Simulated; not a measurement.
Structure of liquid or glassy (it is in mid-quench) Si₂₄O₄₈NaCl (periodic cell): The frame is taken from the quench, at a set temperature of 2537 K (mean kinetic temperature of the ramp that ends there 2758 K), run with the CHGNet potential and a short-range wall. Anions were pushed apart under 1.9 Å during the dynamics, to hinder bonds among them. The volume is set by the preparation, not predicted. It is a model cell: composition and starting density were chosen by hand, and all elements were melted together. The stretch lasted under a few ps.

```xyz
74
Lattice="10.4109 0.0000 0.0000 0.0000 10.4109 0.0000 0.0000 0.0000 10.4109" Properties=species:S:1:pos:R:3 pbc="T T T"
Si     8.5380     4.2223     4.3557
Si     9.7042     5.9470     1.0667
Si    10.3268     0.7943     1.8009
Si     3.4163     3.6713     1.7283
Si     5.4431     5.1883     7.6288
Si     0.5388     8.5397     0.5352
Si     0.3290     0.6888     6.6752
Si     0.4957     3.1280     5.6352
Si     8.1366     9.5614     7.6202
Si     2.8733     0.1225     8.4573
Si     7.4467     0.3029     1.6980
Si     6.9116     1.6627     9.2547
Si     3.1372     9.5636     1.1671
Si     9.9801     7.1889     8.2661
Si     5.2947     8.4412     8.0303
Si     0.8065     3.7832     1.4180
Si     0.2130     6.1746     5.4148
Si     4.3000     2.8152     9.3484
Si     5.6074     4.4495     4.4628
Si     4.8154     1.4098     3.1797
Si     8.1831     4.8687     9.2446
Si     5.3116     5.7851     2.2234
Si     5.7770     8.1746     0.6728
Si     2.1139     1.2797     4.2350
O      3.6655     1.5889     8.4186
O      6.0825     6.8187     1.3134
O      0.8163     5.0413     0.3722
O      1.0903     6.8590     4.1285
O      0.5998     7.8095     9.4777
O      4.3136     5.1294     1.1340
O      2.7951    10.0818    10.1093
O      1.9057     8.7963     1.4484
O      7.0358     5.4853     8.4171
O      9.9808     4.7335     2.3851
O      7.5560     1.0421     0.3509
O      3.6437     0.4279     1.9322
O      9.2673    10.2992     6.8021
O      3.7303     0.8698     4.3528
O      5.0560     8.2672     9.6462
O      7.7541     0.3705     8.5557
O      4.4429     8.3190     1.5453
O      1.4413     0.4007     7.7748
O      9.4937     5.4662     8.4081
O      8.7309     8.3918     8.4958
O      5.5012     1.9814    10.0079
O      0.8953     4.7035     5.9234
O      9.0908     5.6403     5.1897
O      7.1523     9.1129     0.8695
O      7.7156     3.3457     8.9588
O      5.3012     4.8727     6.1242
O      3.6303     9.4155     7.5455
O      9.8851     7.5720     1.1796
O      2.0888     3.7628     2.4735
O     10.3306    10.0294     0.5949
O      4.9178     6.9937     7.5247
O      4.6072     4.2007     8.6813
O      9.8257     3.1066     4.2687
O      0.1545     7.3028     6.7917
O      1.3536     0.1579     5.4284
O      4.0714     5.0746     3.5610
O      4.5892     2.7448     2.2996
O      6.4801     0.8290     3.1473
O      1.0402     0.7011     3.0833
O      6.5137     9.2232     7.3159
O      8.8525     0.2500     2.4652
O      0.0874     2.3191     6.8531
O      0.0617     2.3989     1.0886
O      8.4555     5.4408     0.2106
O      6.5498     5.2801     3.3468
O      2.9335     3.3078     0.0009
O      1.9010     2.6032     5.1167
O      5.7464     2.7841     4.3963
Na     3.0441     8.1468     4.4534
Cl     7.9669     3.1448     6.1583
```

The numbers are results of PBE, scalar-relativistic without spin-orbit coupling (plane waves to 420 eV, PAW), not measurements. Sampling: the zone centre alone; Fermi-Dirac width 0.1 eV; no spin polarisation.

Question: What static pressure (without the ions' kinetic part) does the frame have on this sampling and cutoff?

Answer: -2.25 GPa

Question: Which atoms bear the largest forces, and how large is the r.m.s. force component?

Answer: O32 (8.38 eV/Å along [-0.76, -0.61, 0.22]), Si4 (8.07 eV/Å along [0.65, 0.30, -0.69]), Si13 (7.86 eV/Å along [0.98, 0.18, -0.13]), O33 (7.62 eV/Å along [-0.85, 0.31, -0.42]), Si8 (7.23 eV/Å along [0.00, 0.81, -0.58]), Si12 (7.09 eV/Å along [0.86, 0.01, 0.51]), Si18 (6.52 eV/Å along [-0.96, -0.23, 0.16]), Si5 (6.29 eV/Å along [0.32, 0.70, 0.64]). The r.m.s. component is 2.33 eV/Å.
